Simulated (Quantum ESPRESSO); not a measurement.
## A short convergence ladder for SrO (Fm-3m, 2 atoms in the cell)

```
CELL_PARAMETERS angstrom
      0.00000     2.56710     2.56710
      2.56710     0.00000     2.56710
      2.56710     2.56710     0.00000
ATOMIC_POSITIONS crystal
  Sr 0.00000 0.00000 0.00000
  O  0.50000 0.50000 0.50000
```

Base method: PBEsol, GBRV 1.5 ultrasoft (PBESOL) pseudopotentials (plane waves; Quantum ESPRESSO).

Base settings: ecutwfc = 40 Ry; ecutrho = 200 Ry; occupations = smearing; smearing = fermi-dirac; degauss = 0.0036749 Ry; potentials = {Sr: sr_pbesol_v1.uspp.F.UPF, O: o_pbesol_v1.2.uspp.F.UPF}; K_POINTS = automatic 8 8 8 0 0 0; conv_thr = 1e-09 Ry.

The count of work is k-points × plane waves × bands × iterations; it is no time. Core times come from one kind of shared machine, to one figure; runs under 30 s give none.

**The size of the supercell around a displaced atom**

On SrO (Fm-3m, 4 atoms in the cell), and larger cells.

Steps: 2 x 1 x 1 supercell, one Sr atom moved by 0.02 angstrom along z; 2 x 2 x 1 supercell, one Sr atom moved by 0.02 angstrom along z; and so on, with the mesh thinned in proportion.

Only quantities that move along the ladder and can be compared are tabulated.

| atoms | largest change of a force by the displacement (eV/Å) | count of work / last | core time / last (rough) |
|---|---|---|---|
| 4 | 0.1165 | 0.058 | 0.03 |
| 8 | 0.1477 | 0.11 | 0.07 |
| 16 | 0.1405 | 0.17 | 0.1 |
| 36 | 0.1451 | 1.0 | 1 |

Smallest size that holds the largest change of a force by the displacement within 0.005 eV/Å: not settled: the last two steps still differ by 0.0046 eV/Å, over half the tolerance, so the ladder does not show it.

On the base run: the starting cell has typed, rounded lattice constants, without a prior relaxation at this level. Its lattice was rescaled by up to half a per cent.
